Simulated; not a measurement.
**Evanescent states of ZnS (P6_3mc, 28 atoms a cell, 19.5 Å³ an atom) along the normal of (001)**

All values below come from r2SCAN (plane waves, PAW).

No gap correction and no spin-orbit coupling.

Energies count from the valence-band top; κ is the least over a 12×12 mesh across the current.

```json
[
 {"E (eV)": "0.07", "κ (1/Å)": "0.060", "where": "Γ"},
 {"E (eV)": "0.21", "κ (1/Å)": "0.094", "where": "Γ"},
 {"E (eV)": "0.35", "κ (1/Å)": "0.116", "where": "Γ"},
 {"E (eV)": "0.49", "κ (1/Å)": "0.133", "where": "Γ"},
 {"E (eV)": "0.63", "κ (1/Å)": "…", "where": "Γ"},
 {"E (eV)": "0.77", "κ (1/Å)": "…", "where": "Γ"},
 {"E (eV)": "0.91", "κ (1/Å)": "…", "where": "Γ"},
 {"E (eV)": "1.05", "κ (1/Å)": "…", "where": "Γ"},
 {"E (eV)": "1.19", "κ (1/Å)": "…", "where": "Γ"},
 {"E (eV)": "1.33", "κ (1/Å)": "…", "where": "Γ"},
 {"E (eV)": "1.47", "κ (1/Å)": "…", "where": "Γ"},
 {"E (eV)": "1.61", "κ (1/Å)": "…", "where": "Γ"},
 {"E (eV)": "1.75", "κ (1/Å)": "…", "where": "Γ"},
 {"E (eV)": "1.89", "κ (1/Å)": "…", "where": "Γ"},
 {"E (eV)": "2.03", "κ (1/Å)": "…", "where": "Γ"},
 {"E (eV)": "2.17", "κ (1/Å)": "0.143", "where": "Γ"},
 {"E (eV)": "2.31", "κ (1/Å)": "0.128", "where": "Γ"},
 {"E (eV)": "2.45", "κ (1/Å)": "0.108", "where": "Γ"},
 {"E (eV)": "2.59", "κ (1/Å)": "0.077", "where": "Γ"}
]
```

Problem. Fill in the missing entries.

Solution. 
- 0.63, κ (1/Å): 0.145
- 0.77, κ (1/Å): 0.155
- 0.91, κ (1/Å): 0.163
- 1.05, κ (1/Å): 0.168
- 1.19, κ (1/Å): 0.172
- 1.33, κ (1/Å): 0.173
- 1.47, κ (1/Å): 0.173
- 1.61, κ (1/Å): 0.172
- 1.75, κ (1/Å): 0.168
- 1.89, κ (1/Å): 0.162
- 2.03, κ (1/Å): 0.154
